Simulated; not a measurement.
Thickness series in hypothetical fluorite TeO2

Consider TeO$_{2}$ in the fluorite structure (space group Fm-3m, No. 225; a hypothetical phase, not in the database extracts checked).

```yaml
crystal:
  lattice:
    - [0.00000, 2.66168, 2.66168]
    - [2.66168, 0.00000, 2.66168]
    - [2.66168, 2.66168, 0.00000]
  atoms:
    - { symbol: Te, position: [0.00000, 0.00000, 0.00000] }
    - { symbol: O, position: [0.25000, 0.25000, 0.25000] }
    - { symbol: O, position: [0.75000, 0.75000, 0.75000] }
```

Cartesian axes are those of the cell as printed.

Free-standing slabs (3 atom(s) a layer) normal to [111] with 15 Å of vacuum; in-plane cell held at bulk.

Method: PBEsol (PAW, no SOC), earlier PAW set.

Computed cases, in order: 1 layer; 2 layers; 3 layers; 4 layers; 5 layers; 6 layers.

### Question
Between which two neighbouring cases does the gap turn between direct and indirect?

### Answer
Between 1 layer (0.71 eV, direct at M) and 2 layers (2.05 eV, indirect, M–K (67 % along) → k = (0, 0.300, 0) in the run's primitive reciprocal basis). The whole series: 1 layer: 0.71 eV, direct at M; 2 layers: 2.05 eV, indirect, M–K (67 % along) → k = (0, 0.300, 0) in the run's primitive reciprocal basis; 3 layers: 1.19 eV, indirect, M → k = (0, 0.300, 0) in the run's primitive reciprocal basis; 4 layers: 1.62 eV, indirect, k = (0.200, -0.400, 0) in the run's primitive reciprocal basis → k = (0, 0.300, 0) in the run's primitive reciprocal basis; 5 layers: 1.16 eV, indirect, M → k = (0, 0.300, 0) in the run's primitive reciprocal basis; 6 layers: 1.38 eV, indirect, k = (0.200, -0.400, 0) in the run's primitive reciprocal basis → k = (0, 0.300, 0) in the run's primitive reciprocal basis.

With Te present, leaving out spin-orbit coupling can change the band edges. No phonon test of stability was made. Labels are those of the standard path for the cell's own space group.
